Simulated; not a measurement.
Start of a relaxation of Al0.75Ga0.25N (wurtzite type, (0001) cell of 16 atoms) strained to AlN (held in plane at the lattice of AlN; the alloy is one fixed pattern in a 16-atom cell, repeated, and so ordered):

```xyz
16
Lattice="6.2604 0.0000 0.0000 -3.1302 5.4217 0.0000 0.0000 0.0000 5.0988" Properties=species:S:1:pos:R:3 pbc="T T T"
Al     0.0000     1.8072     0.0000
Al    -1.5651     4.5180     0.0000
Al     3.1302     1.8072     0.0000
Ga     1.5651     4.5180     0.0000
N      0.0000     1.8072     1.9171
N     -1.5651     4.5180     1.9171
N      3.1302     1.8072     1.9171
N      1.5651     4.5180     1.9171
Al     1.5651     0.9036     2.5494
Al     0.0000     3.6144     2.5494
Ga     4.6953     0.9036     2.5494
Al     3.1302     3.6144     2.5494
N      1.5651     0.9036     4.4665
N      0.0000     3.6144     4.4665
N      4.6953     0.9036     4.4665
N      3.1302     3.6144     4.4665
```

The numbers are results of PBE (plane waves to 420 eV, PAW), not measurements. Scalar-relativistic, without spin–orbit coupling. Its k-point mesh 6×6×6, Fermi–Dirac width 0.01 eV.

Held fixed: cell quantities a, b, angles; free forces relaxed under 0.015 eV/Å.

Task: What does it relax into, and how much energy is released?

Result: The energy falls by 0.187 eV, and the end has space group Cmc2_1, which the start had and the run cannot lower.

```xyz
16
Lattice="6.2604 0.0000 0.0000 -3.1302 5.4217 0.0000 0.0000 0.0000 5.0982" Properties=species:S:1:pos:R:3 pbc="T T T"
Al     0.0113     1.8105    -0.0063
Al    -1.5651     4.5201    -0.0087
Al     3.1189     1.8105    -0.0063
Ga     1.5651     4.5065    -0.0002
N      0.0402     1.8287     1.9029
N     -1.5651     4.5209     1.9141
N      3.0900     1.8287     1.9029
N      1.5651     4.4772     1.9693
Al     1.5651     0.9016     2.5404
Al    -0.0113     3.6112     2.5428
Ga     4.6953     0.9152     2.5489
Al     3.1415     3.6112     2.5428
N      1.5651     0.9008     4.4632
N     -0.0402     3.5930     4.4520
N      4.6953     0.9445     4.5184
N      3.1704     3.5930     4.4520
```
